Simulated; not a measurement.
Start from BAs in the zinc blende structure (space group F-43m, No. 216; a = 4.7839 Å). Axes: x, y, z lie along the cube axes.

Structures relaxed with r2SCAN (PAW; 500 eV plane waves; no spin-orbit coupling).

Base:

Simulated powder pattern, Cu Kα, λ = 1.54184 Å (kinematic, ideal powder, no thermal factors, no anomalous dispersion; the 14 strongest lines at most, above 2 %, up to 2θ = 90°):

```json
[
 {"2θ (°)": "32.42", "I/Imax (%)": "100", "hkl": "(111)"},
 {"2θ (°)": "37.60", "I/Imax (%)": "40", "hkl": "(200)"},
 {"2θ (°)": "54.23", "I/Imax (%)": "40", "hkl": "(220)"},
 {"2θ (°)": "64.62", "I/Imax (%)": "40", "hkl": "(311)"},
 {"2θ (°)": "67.87", "I/Imax (%)": "9.5", "hkl": "(222)"},
 {"2θ (°)": "80.27", "I/Imax (%)": "6.3", "hkl": "(400)"},
 {"2θ (°)": "89.25", "I/Imax (%)": "17", "hkl": "(331)"}
]
```

It is then changed as follows: tensile biaxial strain of 1.00 % in the plane normal to a cube axis, indexed here as [010], as in epitaxy on a mismatched substrate; the out-of-plane cell vector and the atoms relax.

After the change:

Simulated powder pattern, Cu Kα, λ = 1.54184 Å (kinematic, ideal powder, no thermal factors, no anomalous dispersion; the 14 strongest lines at most, above 2 %, up to 2θ = 90°):

```csv
2θ (°),d (Å),I/Imax (%),hkl
32.25,2.776,100,(111)
37.22,2.416,27,(200)
37.78,2.381,13,(020)
53.65,1.708,14,(202)
54.08,1.696,26,(220)
64.00,1.455,27,(311)
64.76,1.440,13,(131)
67.48,1.388,9.6,(222)
79.32,1.208,4.2,(400)
80.72,1.190,2.0,(040)
88.22,1.108,5.7,(313)
88.91,1.101,11,(331)
```

The indices refer to the base's conventional cell; one index is shown for lines that coincide. The space group is now I-4m2 (No. 119).

Stability against distortions was not tested.
